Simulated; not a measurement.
Start from HfN in the rock salt structure (space group Fm-3m, No. 225; a = 4.5483 Å; relaxed with 0.1 eV smearing). Axes: x, y, z lie along the cube axes.

Calculations: Kohn–Sham DFT with the PBE functional, run with PAW and 420 eV plane waves, no spin-orbit coupling, earlier PAW set.

A first run, uniaxial strain ε_zz = −1.02 %, gives secant values C11 ≈ 610 GPa and C12 ≈ 110 GPa from its stress. A second run applies uniaxial stress, 3 GPa compression along x.

Problem. What does linear elasticity predict for Young's modulus in the second run, and what does the run give?

Solution. Linear elasticity: (C11 − C12)(C11 + 2 C12)/(C11 + C12) = 580 GPa. The run gives 550 GPa; any difference comes from nonlinear terms at these strains and numerical noise.

Stability under load was not tested beyond the relaxation. All final runs are without spin polarisation.
